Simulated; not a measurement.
Base system: YN in the rock salt structure (space group Fm-3m, No. 225).

```
YN
1.0
    0.00000     2.45292     2.45292
    2.45292     0.00000     2.45292
    2.45292     2.45292     0.00000
Y N
1 1
Direct
  0.00000   0.00000   0.00000
  0.50000   0.50000   0.50000
```

Cartesian axes are those of the cell as printed.

Level of theory: plane-wave PAW DFT at the PBE level (unnamed code 420 eV), without spin-orbit coupling.

Strains are applied to the cell and any free atomic positions relax.

One change was made to it. Results:

| quantity | base | after |
|---|---|---|
| pressure (mean of the normal stresses, compression positive) | 0.0 GPa | 5.5 GPa |
| band gap | 0.21 eV | zero |
| energy relative to the base (free energy F) | 0 meV/atom | +15 meV/atom |
| shortest interatomic distance | 2.453 Å | 2.379 Å |

### Question
Name the change that was made.
A. uniaxial strain ε_zz = −0.50 %
B. uniaxial strain ε_zz = −1.00 %
C. uniaxial strain ε_zz = −3.00 %
D. uniaxial strain ε_zz = −1.50 %
E. uniaxial strain ε_zz = +2.00 %

### Answer
C, uniaxial strain ε_zz = −3.00 %. For comparison, the band gap in the other runs: uniaxial strain ε_zz = +2.00 % gives 0.20 eV; uniaxial strain ε_zz = −1.00 % gives 0.15 eV; uniaxial strain ε_zz = −0.50 % gives 0.18 eV; uniaxial strain ε_zz = −1.50 % gives 0.11 eV.

The mesh was chosen for an insulator and is coarse for the gapless case. No phonon test of stability was made. All final runs are without spin polarisation. A zero or small gap of YN can be the functional's error rather than a property of the material.
